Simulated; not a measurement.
Results of PBE+SOC (plane waves, PAW) for cubic perovskite BaZrO₃.

Settings: plane-wave cutoff 520 eV, 8×8×8 k mesh, Fermi–Dirac smearing 0.01 eV, PAW data made under PBE.

Response to compression and expansion:

| V (Å³/atom) | P (GPa) | direct gap at Γ (eV) | smallest gap on the k mesh (eV) |
|---|---|---|---|
| 14.200 | 10.61 | 3.400 | 3.292 |
| 14.502 | 6.69 | 3.384 | 3.245 |
| 14.804 | 3.16 | 3.364 | 3.197 |
| 15.107 | 0.00 | 3.340 | 3.150 |
| 15.409 | -2.83 | 3.313 | 3.102 |
| 15.711 | -5.38 | 3.284 | 3.054 |
| 16.013 | -7.66 | 3.252 | 3.006 |

The fundamental gap (3.15 eV at the equilibrium volume, with added k points) lies elsewhere than Γ–Γ.

Measured, for comparison: band gap 5.3 eV (temperature not stated, not corrected to a static lattice, first of three measured values (5.3, 4.86, 4.8); as tabulated in Lindman et al. (2015), arXiv:1503.06612).

Note: the relaxation could not lower the start's symmetry, so the cell can be a saddle point above a distorted one.
